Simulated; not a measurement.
Consider GaP in the zinc blende structure (space group F-43m, No. 216; a = 5.439 Å). Axes: x, y, z lie along the cube axes.

Computed with Kohn–Sham DFT with the PBEsol functional, run with PAW and 420 eV plane waves, no SOC.

For the base:

```
Quantity    Result
--------  --------
Pressure  0.0 kbar
```

One thing is altered: compressive biaxial strain of 2.00 % in the plane normal to [001], as in epitaxy on a mismatched substrate; the out-of-plane cell vector and the atoms relax.

What does the calculation give for the pressure after the change?

The pressure (mean of the normal stresses, compression positive) goes from zero to 20.2 kbar.

Predict the new energy relative to the base.

The energy grows by 7.4 meV/atom.

How does this affect the ratio −ε⊥/ε∥?

The ratio −ε⊥/ε∥ amounts to 0.88.

No phonon test of stability was made.
